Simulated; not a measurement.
The reference is SrO in the rock salt structure (space group Fm-3m, No. 225).

```
CELL_PARAMETERS angstrom
      0.00000     2.59746     2.59746
      2.59746     0.00000     2.59746
      2.59746     2.59746     0.00000
ATOMIC_POSITIONS crystal
  Sr 0.00000 0.00000 0.00000
  O  0.50000 0.50000 0.50000
```

Cartesian axes are those of the cell as printed.

Calculations: PBE, no SOC.

Base values:

| Property | Result |
|---|---|
| Band gap | 3.33 eV |

It is then changed as follows: biaxial strain −1.67 %, plane normal [111], relaxed out of plane (Cartesian); in-plane vectors clamped, the third vector and the atoms free.

What does the calculation give for the band gap and out-of-plane strain after the change?

The band gap falls by 0.04 eV (3.33 eV → 3.29 eV); the out-of-plane strain is +1.03 %.

Stability against distortions was not tested.
